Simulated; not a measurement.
System: Ta vacancy in epsilon TaN (neutral cell). The step: a nearby Ta atom hops onto the vacant site; the atom moves 3.31 Å along (0.33, 0.66, -0.49) of the unit cell; from a vacant Ta site with 3 nearest neighbours to a vacant Ta site with 6 nearest neighbours; the moving atom starts with neighbours N at 2.14, 3 N at 2.17, N at 2.19, N at 2.20 Å and ends with N at 2.02, 2 N at 2.06 Å. DFT values are from the program (plane-wave PAW, 420 eV unless said) in a cell of 72 host sites, spin-restricted, static, with no finite-size correction. Forms of the defect that were not tried may lie lower. The start lies 0.69 eV above the lowest site run (PBE). For the PBE band: the saddle point's order was not checked.

```json
[
 {"Level": "PBE, a 2×2×3 k-point mesh shifted by half a step along c, band relaxed", "Forward barrier (eV)": "4.63", "Cost of the band or of the saddle's single point": "very roughly 9 core-hours"},
 {"Level": "PBE, a 4×4×4 k-point mesh shifted by half a step along c, same geometries", "Forward barrier (eV)": "4.56", "Cost of the band or of the saddle's single point": "roughly 23 core-minutes"},
 {"Level": "r2SCAN at 500 eV, a 2×2×3 k-point mesh shifted by half a step along c, same geometries", "Forward barrier (eV)": "(withheld)", "Cost of the band or of the saddle's single point": "very roughly 9 core-minutes"}
]
```

Task: Complete the blanks.

Result: 
- r2SCAN at 500 eV, a 2×2×3 k-point mesh shifted by half a step along c, same geometries, Forward barrier (eV): 4.77

The program is an electronic-structure code.
